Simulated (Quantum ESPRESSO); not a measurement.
**Several settings converged on the (001) slab of ZrS2 (cut from a parent of space group no. 164; 3 atoms in the cell)**

```yaml
crystal:
  lattice:
    - [3.67098, 0.00000, 0.00000]
    - [-1.83549, 3.17916, 0.00000]
    - [0.00000, 0.00000, 16.91869]
  atoms:
    - { symbol: Zr, position: [0.00000, 0.00000, 0.50000] }
    - { symbol: S, position: [0.33333, 0.66667, 0.58626] }
    - { symbol: S, position: [0.66667, 0.33333, 0.41374] }
```

Base method: PBE, PseudoDojo standard norm-conserving (PBE) pseudopotentials (plane waves; Quantum ESPRESSO).

Base settings: ecutwfc = 70 Ry; occupations = smearing; smearing = fermi-dirac; degauss = 0.00147 Ry; mixing_mode = local-TF; potentials = {Zr: Zr.upf, S: S.upf}; K_POINTS = automatic 4 4 1 0 0 0; conv_thr = 1e-09 Ry; mixing_beta = 0.3.

The count of work is k-points × plane waves × bands × iterations; it is no time. 

**The vacuum**

The mesh has a single k-point across the layers. At the thinnest vacuum, where neighbouring layers interact, the differences therefore also hold an error of k-point sampling, and are no measure of the layers' binding alone.

The mesh stays at the base's, so the ladder's end is converged at best in this setting alone.

Only quantities that move along the ladder and can be compared are tabulated.

| vacuum between outermost atoms (Å) | free energy less the last step's (meV/atom) | largest difference of a force vector from the last step's (eV/Å) | gap on the mesh (eV) |
|---|---|---|---|
| 3.0 | -41.12 | 0.047 | 1.026 |
| 5.0 | 0.91 | 0.005 | 1.117 |
| 7.0 | 0.47 | 0.001 | 1.105 |
| 14.0 | 0.00 | 0.000 | 1.104 |
| 30.0 | 0.00 | 0.000 | 1.104 |

Smallest vacuum between outermost atoms (Å) that holds the gap on the mesh within 0.05 eV of the last step, with all finer ones: 5.0; the step before is off by 0.078 eV.

Smallest vacuum between outermost atoms (Å) that holds the free energy within 1 meV/atom of the last step, with all finer ones: 5.0; the step before is off by 41 meV/atom.

Smallest vacuum between outermost atoms (Å) that holds the forces within 0.01 eV/Å of the last step, with all finer ones: 5.0; the step before is off by 0.047 eV/Å.

**The plane-wave cutoff**

The mesh stays at the base's, so the ladder's end is converged at best in this setting alone.

Only quantities that move along the ladder and can be compared are tabulated.

| ecutwfc | free energy less the last step's (meV/atom) | count of work / last |
|---|---|---|
| 35 Ry | 389.39 | 0.11 |
| 49 Ry | 23.99 | 0.18 |
| 70 Ry | 0.41 | 0.32 |
| 84 Ry | 0.25 | 0.43 |
| 140 Ry | 0.00 | 1.0 |

Coarsest ecutwfc that holds the free energy within 2 meV/atom of the last step, with all finer ones: 70 Ry, at 0.32 of the last step's count of work; the step before is off by 24 meV/atom.

On the base run: the starting cell has typed, rounded lattice constants, without a prior relaxation at this level. The slab is a single S–Zr–S layer of that crystal, cut at the van der Waals gap without breaking bonds, and its atoms are unrelaxed. Its lattice was rescaled by up to half a per cent. Spin polarisation is off, which suits this closed-shell layer (Zr is d⁰).
